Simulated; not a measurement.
H on the 1x1 (001) (indexed on the two-atom tetragonal cell) surface of TiAl (cut with top plane Al), one in a 2x2 cell, energies for each (31.9 Å²). Energies are against ½ H2(g), without zero-point or thermal terms; each row is named by its start.

Calculation: PBE (plane waves to 420 eV, PAW).

Slab: 21 atoms, 7.9 Å thick at the start under the adsorbate (thin: gaps and levels are the slab's own); k 5x5x1, smearing 0.1 eV, dipole-corrected; 8 atoms held, the rest relaxed; each run with such symmetry as its start has, which keeps H from moving sideways, so that a site may be a saddle and not a minimum; no spin, no spin-orbit, no U, no dispersion correction.

A negative adsorption energy means that the adsorbate is more stable on the surface than in its reference. Heights count from the host atoms within 0.3 Å of the top one.

| starting site | E_ads (eV) | height (Å) | nearest host atom (Å) | bonded to | Δ work function (eV) | lateral drift (Å) |
|---|---|---|---|---|---|---|
| top Al | -0.26 | 1.77 | Al 1.62 | Al | 0.36 | 0.0 |
| hollow Al-Al-Al-Al over Ti at depth 1.9 Å | 0.50 | 1.05 | Al 2.21 | 4 Al (long contacts) | -0.11 | 0.0 |
| bridge Al-Al (span 2.8 Å) | -0.17 | 1.30 | Al 1.83 | 2 Al | -0.06 | 0.0 |
